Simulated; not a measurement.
# Pressure series in CsPbI3

The reference is CsPbI₃ in the cubic perovskite structure (space group Pm-3m, No. 221; a = 6.390 Å).

Cell and atoms are relaxed at each pressure.

All numbers come from Kohn–Sham DFT with the PBE functional, run with PAW and 420 eV plane waves, scalar-relativistic without spin-orbit coupling.

Computed cases, in order: pressure −2 GPa; pressure −1 GPa; 0 GPa (base); pressure 3 GPa; pressure 7 GPa; pressure 15 GPa; pressure 30 GPa; pressure 50 GPa; pressure 75 GPa; pressure 100 GPa.

**Question.** Between which two neighbouring cases does the band gap open or close?

**Answer.** Between pressure 7 GPa (0.45 eV) and pressure 15 GPa (zero). The whole series: pressure −2 GPa: 1.84 eV; pressure −1 GPa: 1.68 eV; 0 GPa (base): 1.48 eV; pressure 3 GPa: 0.98 eV; pressure 7 GPa: 0.45 eV; pressure 15 GPa: zero; pressure 30 GPa: zero; pressure 50 GPa: zero; pressure 75 GPa: zero; pressure 100 GPa: zero.

A case with no gap was solved on a k-mesh chosen for an insulator, which is coarse for it. Spin-orbit coupling, left out here, strongly lowers the Pb 6p conduction band and narrows the gap, so with it the gap would close at a lower pressure. Load acts through the strain it causes; cell and atoms are relaxed under it. Stability against distortions was not tested. No other phases were tried under pressure. The final runs are not spin-polarised. Many cubic perovskites are stable only at high temperature; tilts and polar distortions were not tested. This is not the structure that CsPbI3 has at room temperature and ambient pressure. PBE tends to underestimate gaps, so a zero gap in any of the cases from 15 to 100 GPa can be the functional's error rather than a property of the material.
